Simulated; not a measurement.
# Stackings of In-slab on MoSSe

Shifts are of the upper layer in fractions of its own cell; each row is held in its registry by symmetry or ends near it. The vacuum step is the top level less the bottom one. Layers (MoSSe trigonal-prismatic (1H); In-slab a hypothetical film of four close-packed In layers stacked ABCA, not cut from indium's own body-centred tetragonal crystal; the planes next to the gap being Se below and In above; layers strained to one cell).

Level of all geometries and values: PBE+D3(BJ) (plane waves to 420 eV, PAW). Scalar-relativistic, without spin–orbit coupling; the runs are not spin-polarised. A dipole correction is on.

```tsv
registry and contact	space group	spacing (Å)	energy over the lowest (meV/Å²)	vacuum step (eV)
antiparallel, no shift, started at 2.9 Å; facing atoms over hollows or bridges	P3m1	2.93	0.0	-1.26
antiparallel, shifted by (1/3,2/3), started at 2.9 Å; facing atoms over hollows or bridges	P3m1	3.04	3.6	-1.25
parallel, no shift, started at 2.9 Å; facing atoms over hollows or bridges	P3m1	3.01	2.9	-1.25
parallel, shifted by (1/3,2/3), started at 2.9 Å; facing atoms over hollows or bridges	P3m1	3.00	2.2	-1.26
parallel, shifted by (2/3,1/3), started at 2.9 Å; facing In atop Se	P3m1	3.19	4.2	-1.00
```
